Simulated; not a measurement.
An input (r2SCAN/PAW, spin-orbit coupling left out):

Input:
```yaml
crystal:
  lattice:
    - [0, 2.7829536196, 2.7829536196]
    - [2.7829536196, 0, 2.7829536196]
    - [2.7829536196, 2.7829536196, 0]
  atoms:
    - { symbol: Ta, position: [0, 0, 0] }
    - { symbol: Be, position: [0.25, 0.25, 0.25] }
    - { symbol: Be, position: [0.75, 0.75, 0.75] }
basis: { ecutwfc: 500, ecutrho_ratio: 4, xc_grid: 4, fft_grid_basis: typed }
kpoints: { mp_grid: { grid: [14, 14, 14] } }
hamiltonian:
  xc: r2scan
  dispersion: none
  pseudopotentials: { kind: paw }
scf: { occupations: { method: fermi_dirac, width: 0.05 }, convergence: { dr2_threshold: 0.0000000003 } }
output: { forces: true, stress: true }
checkpoint: { write: state.ck, write_every: 1000 }
```

### Question
Which set-up lines will the program print for symmetry, k-points, plane waves at Γ and bands?

### Answer
Space group Fm-3m (ITA 225) with 48 operations, k-points 104 of 2744, 1067 plane waves at Γ, 13 bands.

Swap products start from the parent's structure and symmetry; they can be hypothetical, and stability was not tested. Run without spin polarisation: TaBe2.
